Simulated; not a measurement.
**What pressure 2.1 GPa does to SnO2**

Base system: SnO₂ in the rutile structure (space group P4_2/mnm, No. 136; a = 4.828 Å, c = 3.238 Å).

The change: cell and atoms relaxed at a pressure of 2.1 GPa.

All numbers come from PBE/PAW, no spin-orbit coupling. Γ-centred 7×7×10 mesh, Fermi–Dirac width 0.05 eV.

```json
[
 {"quantity": "volume per atom", "base": "12.58 Å³", "changed": "12.43 Å³", "shift": "-0.15 Å³"},
 {"quantity": "density", "base": "6.63 g/cm³", "changed": "6.71 g/cm³", "shift": "+0.08 g/cm³"},
 {"quantity": "c/a ratio", "base": "0.671", "changed": "0.673", "shift": "+0.002"},
 {"quantity": "shortest interatomic distance", "base": "2.089 Å", "changed": "2.081 Å", "shift": "-0.0085 Å"},
 {"quantity": "band gap", "base": "0.68 eV", "changed": "0.79 eV", "shift": "+0.11 eV"},
 {"quantity": "gap character", "base": "direct at Γ", "changed": "direct at Γ", "shift": "–"},
 {"quantity": "width of the top valence band", "base": "1.18 eV", "changed": "1.20 eV", "shift": "+0.02 eV"},
 {"quantity": "electron mass", "base": "0.16 mₑ along c, 0.17 mₑ across (at Γ)", "changed": "0.16 mₑ along c, 0.18 mₑ across (at Γ)", "shift": "–"},
 {"quantity": "valence-band top at Γ (three highest levels, from the VBM)", "base": "0.00, -0.74, -0.74 eV", "changed": "0.00, -0.74, -0.74 eV", "shift": "–"}
]
```

Final structure:

```
SnO2
1.0
    4.80311     0.00000     0.00000
    0.00000     4.80311     0.00000
    0.00000     0.00000     3.23177
Sn O
2 4
Direct
  0.00000   0.00000   0.00000
  0.50000   0.50000   0.50000
  0.30633   0.30633   0.00000
  0.80633   0.19367   0.50000
  0.19367   0.80633   0.50000
  0.69367   0.69367   0.00000
```

Cost of the whole job for the changed cell (relaxation, final SCF and bands): very roughly 70 core-seconds.

Load acts through the strain it causes; cell and atoms are relaxed under it. Masses are band curvatures over ±0.01 Å⁻¹ around the edge. Whether these cells are dynamically stable was not tested.
